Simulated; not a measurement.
A structure of GaN-ML on GaN-ML (facing Ga atop N, held by symmetry; GaN-ML a predicted or substrate-bound sheet, here free) off equilibrium:

```
CELL_PARAMETERS angstrom
      3.20705     0.00000     0.00000
     -1.60352     2.77738     0.00000
      0.00000     0.00000    21.35000
ATOMIC_POSITIONS crystal
  Ga 0.33333 0.66667 0.42155
  N  0.66666 0.33333 0.42155
  Ga 0.66666 0.33333 0.57845
  N  0.00000 0.00000 0.57845
```

Level of theory: PBE (plane waves to 420 eV, PAW). Spin–orbit coupling is left out. Its k-point mesh 12×12×1, Fermi–Dirac width 0.01 eV. A dipole correction is on.

**Question.** What forces act on the atoms (eV/Å, in the order given)?

**Answer.** 
| atom | Fx | Fy | Fz |
|---|---|---|---|
| Ga1 | 0.000 | 0.000 | 0.029 |
| N2 | 0.000 | 0.000 | -0.034 |
| Ga3 | 0.000 | 0.000 | -0.079 |
| N4 | 0.000 | 0.000 | 0.084 |
